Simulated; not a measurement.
A periodic model of liquid or glassy (it is in mid-quench) germanium oxide (Ge₄₀O₈₀): The frame is taken from the quench, at a set temperature of 1667 K (mean kinetic temperature of the ramp that ends there 1745 K), run with the CHGNet potential and a short-range wall. O atoms were pushed apart under 1.9 Å during the dynamics, to hinder bonds among them. The volume is set by the preparation, not predicted. It is a model cell: composition and starting density were chosen by hand, and all elements were melted together. Levels lie close to the Fermi energy in this frame, and no moments were tried. The stretch lasted under a few ps.

```xyz
120
Lattice="12.1277 0.0000 0.0000 0.0000 12.1277 0.0000 0.0000 0.0000 12.1277" Properties=species:S:1:pos:R:3 pbc="T T T"
Ge     8.8856     6.2640     5.5024
Ge    11.9065    12.0610     3.4122
Ge     5.6949     4.8550     9.0977
Ge    12.1013     1.9944     7.8118
Ge     3.5207     2.5238    10.1055
Ge     8.6375    10.7293    11.8061
Ge     8.5484     3.6282     2.2881
Ge     7.2026    10.9768     4.3976
Ge    11.0747     0.7660    10.3278
Ge     9.9618     4.2128    11.2362
Ge     4.5217     9.7703     3.2205
Ge     4.7118     0.5573     4.2938
Ge     3.7460     5.8655     2.2372
Ge    11.0833     7.2165     3.6901
Ge     4.0785     8.0159     0.2340
Ge    11.9281     6.9712    11.5691
Ge     8.8877     0.8500     2.2084
Ge     2.0569     7.6731     3.9307
Ge     1.6768     9.6560    10.9519
Ge    11.6191     4.7761     1.8241
Ge     2.6274     0.8684     7.0304
Ge     6.5870     2.0151     0.1081
Ge     0.0979    11.2026     6.4693
Ge     5.5625     3.2314     2.8092
Ge     1.4155     2.8719     3.5652
Ge    11.2702     4.1645     5.7901
Ge     3.9355     8.6419     8.9770
Ge     9.1568     6.5609     8.9086
Ge     9.1654     0.0134     6.9605
Ge     3.8383     6.4337     7.4061
Ge     1.0225     0.1245     0.4552
Ge    10.0029     9.2160     7.7885
Ge     9.2763     8.0409     0.9379
Ge     1.7532     5.0366     5.7645
Ge     8.1008     2.3275     9.0639
Ge     6.6232     5.6885     3.7581
Ge     4.2273     0.3785     0.2946
Ge     7.3133     6.1729    11.2337
Ge     0.7754     4.4118    10.3425
Ge     5.6722    10.1097    10.4925
O     11.2694     5.5170     3.4730
O     10.3359     0.5404     3.4757
O      8.1727     4.3485    11.2050
O      1.0970     6.1027    10.2058
O      0.0837    10.9663     4.8088
O      9.4757    10.9149     8.2705
O      4.7705     8.9050     1.6753
O      0.4731     8.1180     4.0041
O      2.6049     9.8566     9.4683
O     10.7439     2.9787     7.1625
O     12.0330     1.1536    11.9207
O      6.3874     3.5247     1.3419
O     10.2360     7.4933     5.1727
O      7.7296     7.1015     0.6685
O      8.1077     5.0442     2.7293
O      8.5134    11.0142     5.9133
O     10.1928     7.9908     9.0281
O      4.6396    11.2332    11.3916
O     12.1015     6.4641     1.1421
O     12.0286     5.5695     6.4555
O      5.7676     5.7029    10.6161
O      9.5010    12.0016     0.8492
O      3.2394     4.7635     6.6689
O      9.2239     6.0014     7.2508
O      5.1330     8.3135    11.0168
O      6.3266     0.3343     4.8858
O      2.3971     3.9848     4.4446
O      8.1850     1.1996     7.5914
O      7.7144     7.4430     9.7146
O      7.4423    10.4562    10.6568
O      6.0403     9.8345     4.1498
O      0.1403     8.7128    10.7710
O      2.6671     0.6108     0.8582
O      3.8852     4.1644     2.5336
O      9.4271     4.6796     5.3133
O      8.2678     2.0725     3.1873
O      9.9867     7.9282     2.4638
O     10.9104     0.4061     6.5046
O     10.2978     5.5768     9.9124
O      2.1651     3.4358    10.9240
O     10.0050     4.0805     1.2199
O      2.6078     8.6269    12.0125
O      5.5630     5.7542     7.5751
O      1.0301     1.2040     3.5909
O     11.6485     9.8280     7.4107
O      3.4746     7.0507     9.0756
O      5.6925     0.8010     1.0639
O      7.4706     6.7711     4.9513
O      1.6356    11.5387     6.9197
O      9.9080    11.5865    10.6556
O      4.5831     1.7877     3.0906
O      6.9913     1.7429    10.3929
O      0.2972     3.4178     8.9941
O      2.9382     9.2447     3.6007
O      9.8568     2.4319     9.9407
O      8.7349     8.6753     6.7400
O      4.6051     2.1805    11.5589
O      0.1615     3.1789     4.8802
O      4.2336    11.4515     2.9425
O     12.1220     0.6304     8.9394
O      4.5927     3.4270     8.9404
O      5.1858     6.4026     3.2867
O      3.6810     0.5869     5.5561
O      6.4703     3.9811     4.2473
O      7.7852    11.6203     2.7970
O      7.3254     3.9418     8.4778
O      3.6691     8.0701     7.0588
O      8.4027     9.3764     0.8156
O      8.3700     2.1316     0.8360
O      3.6388     1.2235     8.3900
O      2.3683     6.7064     5.3014
O      0.2796    11.2973     1.6826
O      5.2995     9.8965     8.8093
O      1.2140    11.2396    10.8406
O      1.5314     2.1747     7.0879
O     10.2075     7.2504    11.7218
O     11.6694     4.2239    11.6985
O      0.9449     3.8745     1.8527
O      2.2951     6.6464     2.5570
O      4.3644     6.3112     0.6189
```

These are PBE, scalar-relativistic without spin-orbit coupling (plane waves to 420 eV, PAW) values and carry that method's errors. Sampling: the zone centre alone; Fermi-Dirac width 0.1 eV; no spin polarisation. One k-point is coarse where levels lie close to the Fermi energy, as here: forces can move by some tenths of an eV/Å on a denser mesh.

Task: What static pressure (without the ions' kinetic part) does the frame have on this sampling and cutoff?

Result: 3.08 GPa

Task: Which atoms bear the largest forces, and how large is the r.m.s. force component?

Result: O55 (9.31 eV/Å along [-0.26, 0.94, 0.24]), Ge7 (8.90 eV/Å along [0.11, -0.92, -0.37]), Ge1 (8.08 eV/Å along [0.80, 0.17, 0.58]), O88 (6.90 eV/Å along [-0.88, 0.10, -0.47]), Ge33 (6.69 eV/Å along [0.33, -0.91, -0.23]), Ge26 (6.43 eV/Å along [-0.95, -0.07, 0.30]), Ge8 (6.34 eV/Å along [0.66, 0.74, 0.11]), O108 (6.31 eV/Å along [-0.30, 0.94, -0.17]). The r.m.s. component is 1.98 eV/Å.
